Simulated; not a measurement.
Band-edge transport in semiconductors and insulators: K2Se (Fm-3m) under several functionals (unnamed code without spin-orbit coupling). The PBE cell:

K$_{2}$Se is taken in the cubic space group Fm-3m (No. 225), the anti-fluorite structure, Pearson symbol cF12. Conventional cell: a = 7.746 Å, b = 7.746 Å, c = 7.746 Å, α = 90.00°, β = 90.00°, γ = 90.00°. K on 8c sees 4 Se at 3.354 Å (tetrahedral). Se on 4a has 8 K at 3.354 Å (cubic). (Neighbours: up to the widest gap in distance over summed covalent radii, below 1.35, at either atom; cation-cation and far metal-metal contacts left out.)
(The calculation used a cell of 3 atoms; values per cell refer to that cell.)

| Functional | cell relaxed with | volume (Å³/atom) | band gap | electron conductivity mass | hole conductivity mass | Seebeck coefficient, n-type 1e19 cm⁻³ |
|---|---|---|---|---|---|---|
| PBE | PBE | 38.72 | 2.09 eV | 0.33 mₑ | 22 mₑ | -166 μV/K |
| PBEsol | PBEsol | 36.72 | 2.11 eV | 0.33 mₑ | 17.7 mₑ | -163 μV/K |

For the band gap, PBE gives 2.09 eV and PBEsol 2.11 eV: the two agree within 2 %.

Masses are for dilute carriers at 300 K, harmonic means over directions unless an axis is named. Seebeck coefficients are for the stated density at 300 K, with one relaxation time for all states and whether or not that doping can be reached. Spin-orbit coupling is left out; without it hole values are far off for these elements.

Formula and space group known from diffraction (Crystallography Open Database), not checked to be the room-temperature form: K2Se (Fm-3m).
